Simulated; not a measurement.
Ru (model structure, started from the fcc type, Fm-3m, No. 225, 1 atoms in the cell): properties by level of theory

```json
[
 {"level (code)": "LDA", "lattice parameter a (Å)": "3.746", "cohesive energy (eV/atom)": "8.66"},
 {"level (code)": "PBE", "lattice parameter a (Å)": "3.811", "cohesive energy (eV/atom)": "6.64"},
 {"level (code)": "r²SCAN+rVV10", "lattice parameter a (Å)": "3.775", "cohesive energy (eV/atom)": "6.57"}
]
```

The program's density-functional and Hartree–Fock values are scalar-relativistic unless marked +SOC, with PAW data made under PBE.

The computed numbers hold no vibrational or temperature effects.

A model structure was made by putting elements into a prototype or built by hand; it is no filed structure, need not be a known phase, and can be a saddle point held by its symmetry.

The program is a quantum-chemistry and plane-wave code.
